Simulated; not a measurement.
Surface: alpha-Al2O3(0001), fully hydroxylated, (sqrt3 x sqrt3)R30 cell, 3 oxygen layers, lowest OH layer fixed; cell 8.3 x 8.3 Å at 120°; about 4 Å thick over the host's atoms, 18 atoms held. Calculation: PBE-D3(BJ) (plane waves to 420 eV, PAW). k mesh 1 x 1 x 1. The slab states were run without spin polarisation. No spin-orbit coupling. No Hubbard U. A thicker slab, a larger cell or a denser mesh can move such energies by a tenth of an eV or more. Energies are static: no zero-point or thermal part. Each state was relaxed from one prepared geometry.

One WCl6 a cell is brought to alpha-Al2O3(0001). Relaxed result near the molecule:

```csv
atom,x (Å),y (Å),z (Å)
O(2),-4.085,6.955,6.182
H(48),-6.242,4.991,7.066
H(51),-3.624,4.279,7.050
H(52),-5.880,8.551,7.015
H(53),-8.508,4.523,7.087
H(54),-1.474,4.808,6.992
H(56),-6.943,2.869,7.055
W(a0),-4.795,4.886,10.579
Cl(a1),-3.257,3.701,9.315
Cl(a2),-6.367,5.972,11.869
Cl(a3),-4.803,6.603,9.082
Cl(a4),-4.856,3.128,12.074
Cl(a5),-3.088,5.869,11.750
Cl(a6),-6.532,3.863,9.379
```

Q: What is the adsorption energy against the free WCl6 and the slab before, and how much of it is dispersion?

A: -0.62 eV (negative: bound); the D3 term gives -0.65 eV of it. Its closest contacts to the rest of the cell: Cl(a1)...H(51) 2.37 Å, Cl(a6)...H(56) 2.56 Å, Cl(a6)...H(48) 2.59 Å.
